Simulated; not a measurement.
Structures of equal composition on the (100) surface of 3C silicon carbide (Si plane on top): 1x1 symmetric dihydride; 1x1 canted dihydride. The slabs share one bottom face, and each structure is named by its start. These are constructed structures in small cells; real faces may alloy, dewet or reconstruct in larger ones, and not all known structures of the face are among them. Slabs of about 9 Å, Fermi-Dirac smearing of 0.025 eV. Bottom of the slabs: dihydride, held. Relaxed from the named starts with such symmetry as they have, on meshes of like density; energies extrapolated to zero smearing; spin only where a row says so; no spin-orbit coupling, no U. Brackets mark spin-polarised runs, whose order is one that fits the cell. Where a second, spin-polarised start was run, the lower counts.

These are HSE06, at the PBE geometry (plane waves to 420 eV, PAW) values and carry that method's errors.

Put the candidates in order of energy per 1x1 cell, lowest first, for HSE06, at the PBE geometry.

1x1 canted dihydride (0.000 eV), 1x1 symmetric dihydride (1.622 eV, no gap on the mesh)

The canted start did not stay a dihydride: it relaxed to one hydrogen on top of each surface Si and one bridging neighbouring Si atoms. The symmetric start kept both hydrogens on each Si, held there by its symmetry. The difference is thus between these two bonding patterns, not the gain from canting alone.
